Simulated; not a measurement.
Start of a relaxation of (PbSe)10/(PbTe)4 rock salt (001) superlattice on PbTe:

```xyz
28
Lattice="4.6453 0.0000 0.0000 0.0000 4.6453 0.0000 0.0000 0.0000 43.0019" Properties=species:S:1:pos:R:3 pbc="T T T"
Pb     0.0000     0.0000     0.0000
Se     2.3226     2.3226     0.0000
Pb     2.3226     2.3226     2.9865
Se     0.0000     0.0000     2.9865
Pb     0.0000     0.0000     5.9729
Se     2.3226     2.3226     5.9729
Pb     2.3226     2.3226     8.9594
Se     0.0000     0.0000     8.9594
Pb     0.0000     0.0000    11.9458
Se     2.3226     2.3226    11.9458
Pb     2.3226     2.3226    14.9323
Se     0.0000     0.0000    14.9323
Pb     0.0000     0.0000    17.9187
Se     2.3226     2.3226    17.9187
Pb     2.3226     2.3226    20.9052
Se     0.0000     0.0000    20.9052
Pb     0.0000     0.0000    23.8916
Se     2.3226     2.3226    23.8916
Pb     2.3226     2.3226    26.8781
Se     0.0000     0.0000    26.8781
Pb     0.0000     0.0000    30.0135
Te     2.3226     2.3226    30.0135
Pb     2.3226     2.3226    33.2978
Te     0.0000     0.0000    33.2978
Pb     0.0000     0.0000    36.5822
Te     2.3226     2.3226    36.5822
Pb     2.3226     2.3226    39.8665
Te     0.0000     0.0000    39.8665
```

These are PBE (plane waves to 420 eV, PAW) values and carry that method's errors. No spin–orbit coupling. Its k-point mesh 7×7×1, Fermi–Dirac width 0.01 eV.

Held fixed: cell quantities a, b, angles; free forces relaxed under 0.02 eV/Å.

What does it relax into, and how much energy is released?

The energy falls by 0.227 eV, and the end has space group P4/nmm, which the start had and the run cannot lower.

```xyz
28
Lattice="4.6453 0.0000 0.0000 0.0000 4.6453 0.0000 0.0000 0.0000 43.8636" Properties=species:S:1:pos:R:3 pbc="T T T"
Pb     0.0000     0.0000    -0.0829
Se     2.3226     2.3226    -0.1305
Pb     2.3226     2.3226     2.9455
Se     0.0000     0.0000     2.9646
Pb     0.0000     0.0000     6.0345
Se     2.3226     2.3226     6.0255
Pb     2.3226     2.3226     9.0980
Se     0.0000     0.0000     9.1015
Pb     0.0000     0.0000    12.1740
Se     2.3226     2.3226    12.1719
Pb     2.3226     2.3226    15.2427
Se     0.0000     0.0000    15.2448
Pb     0.0000     0.0000    18.3187
Se     2.3226     2.3226    18.3152
Pb     2.3226     2.3226    21.3822
Se     0.0000     0.0000    21.3912
Pb     0.0000     0.0000    24.4712
Se     2.3226     2.3226    24.4521
Pb     2.3226     2.3226    27.4996
Se     0.0000     0.0000    27.5472
Pb     0.0000     0.0000    30.6482
Te     2.3226     2.3226    30.7493
Pb     2.3226     2.3226    34.0397
Te     0.0000     0.0000    33.9743
Pb     0.0000     0.0000    37.2406
Te     2.3226     2.3226    37.3061
Pb     2.3226     2.3226    40.6321
Te     0.0000     0.0000    40.5310
```
